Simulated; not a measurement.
SnWO4 (P2₁3, No. 198, 24 atoms in the cell; start mp-17844; a measured phase of this formula has another space group), treated with r²SCAN (PAW).

Numerical settings: plane-wave cutoff 560 eV, 6×6×6 k mesh, Fermi–Dirac smearing 0.01 eV, no spin polarisation, scalar-relativistic PAW data made under PBE.

Cell (relaxed with PBEsol):

```
CELL_PARAMETERS angstrom
      7.30765     0.00000     0.00000
      0.00000     7.30765     0.00000
      0.00000     0.00000     7.30765
ATOMIC_POSITIONS crystal
  Sn 0.84101 0.84101 0.84101
  Sn 0.65899 0.15899 0.34101
  Sn 0.34101 0.65899 0.15899
  Sn 0.15899 0.34101 0.65899
  W  0.16557 0.16557 0.16557
  W  0.33443 0.83443 0.66557
  W  0.66557 0.33443 0.83443
  W  0.83443 0.66557 0.33443
  O  0.63481 0.22097 0.04835
  O  0.86519 0.77903 0.54835
  O  0.13481 0.27903 0.95165
  O  0.36519 0.72097 0.45165
  O  0.04835 0.63481 0.22097
  O  0.54835 0.86519 0.77903
  O  0.95165 0.13481 0.27903
  O  0.45165 0.36519 0.72097
  O  0.22097 0.04835 0.63481
  O  0.77903 0.54835 0.86519
  O  0.27903 0.95165 0.13481
  O  0.72097 0.45165 0.36519
  O  0.30556 0.30556 0.30556
  O  0.19444 0.69444 0.80556
  O  0.80556 0.19444 0.69444
  O  0.69444 0.80556 0.19444
```

Give the computed band gap, smallest direct gap on the k points sampled and Γ–Γ gap.


- band gap: 3.91 eV
- smallest direct gap on the k points sampled: 3.92 eV
- Γ–Γ gap: 4.19 eV

Note: cell and atoms aren't relaxed at this level (largest force component 0.19 eV/Å, pressure -0.4 GPa).

Spin–orbit coupling is not included.

Computed values are for the static lattice.

The result took roughly 7 core-minutes.

A start named mp-… is a Materials Project structure, which need not be a measured phase.
